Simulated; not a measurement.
# Response to strain in LaAlO3

Consider LaAlO₃ (space group R-3c, No. 167; a = 5.3670 Å, c = 13.1080 Å (hexagonal axes)). Axes: x lies along a and z along c of the hexagonal cell.

Strains are applied to the cell and any free atomic positions relax; under biaxial strain the out-of-plane vector relaxes too; under stress the whole cell relaxes.

Computed with an electronic-structure code, r2SCAN, PAW, cutoff 500 eV, spin-orbit coupling left out, earlier PAW set.

Notes on the quantities. pressure: mean of the normal stresses, compression positive; energy relative to the base: free energy F.

| variant | band gap | pressure | energy relative to the base |
|---|---|---|---|
| base | 4.38 eV | 0.0 kbar | 0 meV/atom |
| biaxial strain −4.84 %, plane normal [001], relaxed out of plane | 3.87 eV | 185.0 kbar | +82 meV/atom |
| isotropic strain −2.66 % | 4.23 eV | 192.8 kbar | +47 meV/atom |
| isotropic strain +4.02 % | 4.49 eV | -184.0 kbar | +87 meV/atom |
| uniaxial strain ε_xx = +2.24 % | 4.21 eV | -41.7 kbar | +6.1 meV/atom |
| tensor shear ε_xz = +2.54 % | 3.87 eV | 4.9 kbar | +9.4 meV/atom |
| uniaxial stress, 5 GPa compression along z | 4.39 eV | – | +2.1 meV/atom |
| tensor shear ε_xz = −1.39 % | 4.02 eV | 1.4 kbar | +2.6 meV/atom |

Stability under load was not tested beyond the relaxation.
